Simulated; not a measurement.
We look at the energy of one form of C over another. The value is E(A) − E(B), in meV per atom.

A: C (P4₁2₁2), 12 atoms in the cell; this is a structure built by hand that this text hasn't matched to a measured one, k-point mesh 10×10×10 on the run's own vectors.
```xyz
12
Lattice="3.8023 0.0000 0.0000 0.0000 3.8023 0.0000 0.0000 0.0000 4.6813" Properties=species:S:1:pos:R:3 pbc="T T T"
C      3.5144     0.2878     3.5110
C      1.6133     1.6133     0.0000
C      0.2878     3.5144     1.1703
C      2.1890     2.1890     2.3407
C      2.3607     0.6339     2.4980
C      1.2673     0.4596     3.6683
C      1.4416     3.1684     4.8386
C      2.5350     3.3427     1.3276
C      0.4596     1.2673     1.0131
C      3.1684     1.4416    -0.1573
C      3.3427     2.5350     3.3537
C      0.6339     2.3607     2.1834
```

B: C (R-3c), 12 atoms in the cell; this is a structure built by hand that this text hasn't matched to a measured one, k-point mesh 12×12×12 on the run's own vectors.
```
C
1.0
    0.00000     0.00000     4.21591
   -5.50295    -3.17713    -1.40530
    5.50295    -3.17713    -1.40530
C
12
Cartesian
  0.65772  -1.13900   2.45798
 -0.65772  -5.21526  -1.05268
  4.18768  -3.17723   1.05268
 -4.18768  -3.17702   0.35262
  0.65754  -5.21515  -0.35262
 -0.65754  -1.13910   1.75793
 -4.18768  -3.17738  -1.05528
  4.18768  -3.17688   2.46058
 -0.65785  -1.13893   0.35002
  0.65785  -5.21533   1.05528
 -0.65742  -5.21508   1.75533
  0.65742  -1.13918  -0.35002
```

All numbers come from an electronic-structure code, plane waves with PAW, its PAW set soft_1, cutoff 420 eV, 500 eV for r2SCAN. The structures are at rest with PBE; other levels are single points on them. Neutral cells; Fermi-Dirac smearing of at most 0.05 eV in the solids, energies taken to zero width. The lattices are those relaxed with PBE, so at other levels the solids can be strained, which adds to the spread. A dispersion term (D3(BJ), or D4 for r2SCAN) was computed beside these levels and is taken off wherever the name lacks it. Nuclei at rest; no vibrational terms. The structures are the rest points that the relaxations reached, not proven lowest. No phonons were computed, so the higher form may be unstable once its symmetry is let go.

Predict the value from r2SCAN.

-178 meV/atom for A less B, so C (P4₁2₁2) (A) lies lower.

How does the value move with the functional?


```json
[
 {"Method": "PBE", "value (meV/atom)": "-134", "less r2SCAN": "44"}
]
```

The levels span 44 meV/atom, from r2SCAN (-178) to PBE (-134).
